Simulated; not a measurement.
# Element substitutions in CsSnBr3

The reference is CsSnBr3 in the cubic perovskite structure (space group Pm-3m, No. 221; a = 5.764 Å).

Each row replaces one element on all its sites; cell and atoms are relaxed.

Computed with PBEsol, no SOC.

```tsv
change	shortest interatomic distance	band gap
base	5.447 bohr	0.22 eV
Br → I	5.792 bohr	0.10 eV
Sn → Mo	5.058 bohr	zero
Cs → Na	?	?
```

Task: What belongs in the blanks?

Result: 
- Cs → Na, shortest interatomic distance: 5.405 bohr
- Cs → Na, band gap: 0.13 eV

CsMoBr3 is ferromagnetic here, and the Sn compounds were run without spin polarisation. Another magnetic order of CsMoBr3 can lie lower, and small cells can't hold many antiferromagnetic ones. Spin-orbit coupling, missing from these runs, splits the Sn 5p conduction band and would lower the gaps of the Sn compounds, bromides included. Stability against distortions was not tested. As relaxed here, CsMoBr3 and NaSnBr3 are hypothetical phases, not in the database extracts checked. No Hubbard U is applied, and correlation can decide whether such a compound is a metal. Many cubic perovskites are stable only at high temperature; tilts and polar distortions were not tested. The zero or small gap of CsSnI3, CsSnBr3 and NaSnBr3 can change with the level of theory.
